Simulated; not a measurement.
**The (22-41) surface of bulk hexagonal BN (AA') in its 1x1 cell (cut with top plane B + N, bottom plane B + N), outermost plane spacing 0.31 Å in the ideal cut**

Computed with PBE with D3(BJ) dispersion (plane waves to 420 eV, PAW).

Slab: 74 atoms, B37N37, 11.2 Å thick at the start; k 6x2x1, smearing 0.025 eV, dipole-corrected; all atoms relaxed; no symmetry held; no spin, no spin-orbit, no U.

| Item | Value |
|---|---|
| gap of the slab on its k-mesh | 3.78 eV |
| highest filled level below the top vacuum level | 7.23 eV |
| energy released by relaxation | 10.17 eV |
| cost | around 50 core-minutes (rough) |
